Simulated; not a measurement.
La on the 1x1 (001) surface of tetragonal WSi2 (cut with top plane Si), one in a 2x2 cell, energies for each (41.7 Å²). Energies are against an atom of fcc La, without zero-point or thermal terms; each row is named by its start.

Method: PBE (plane waves to 420 eV, PAW).

Model: 25-atom slab, 6.4 Å thick at the start under the adsorbate (thin: gaps and levels are the slab's own), 5x5x1 mesh, Fermi-Dirac 0.1 eV, dipole correction, 12 atoms held, the rest relaxed; each run with such symmetry as its start has, which can hold the adsorbate on a site that isn't a minimum; no spin, no spin-orbit, no U, no dispersion correction.

A negative adsorption energy means that the adsorbate is more stable on the surface than in its reference. Heights count from the host atoms within 0.3 Å of the top one.

| starting site | E_ads (eV) | height (Å) | nearest host atom (Å) | Δ work function (eV) | lateral drift (Å) |
|---|---|---|---|---|---|
| top Si | 0.43 | 2.14 | Si 2.58 | -1.83 | 0.0 |
| over W at depth 1.3 Å | -1.68 | 1.75 | Si 2.93 | -2.50 | 0.0 |
| bridge Si-Si (span 3.2 Å) | -0.83 | 1.90 | Si 2.72 | -2.37 | 0.0 |
